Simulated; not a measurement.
## Ta: response to strain

The parent structure is Ta in the bcc (W type) structure (space group Im-3m, No. 229; relaxed with 0.1 eV smearing).

```
Ta
1.0
   -1.66023     1.66023     1.66023
    1.66023    -1.66023     1.66023
    1.66023     1.66023    -1.66023
Ta
1
Direct
  0.00000   0.00000   0.00000
```

Cartesian axes are those of the cell as printed.

Strains are applied to the cell and any free atomic positions relax; under biaxial strain the out-of-plane vector relaxes too.

Method: PBE (PAW, no spin-orbit coupling).

| biaxial strain, plane normal [001], relaxed out of plane (%) | out-of-plane strain (%) |
|---|---|
| 0 | 0.00 |
| 0.5 | -0.60 |
| 1 | -1.20 |
| 1.5 | ? |
| 2 | -2.40 |
| 2.5 | -3.02 |
| 3 | -3.67 |

Q: Fit ε⊥ = −νε + γε² (strains in %) to the rows shown and predict the withheld row.

A: Least squares on the printed values gives ν = 1.17 (the biaxial Poisson response) and γ = -0.015 (largest residual 0.01 %); this predicts -1.80 %, and the run gives -1.80 %, in agreement.

No phonon test of stability was made. The final runs are not spin-polarised.
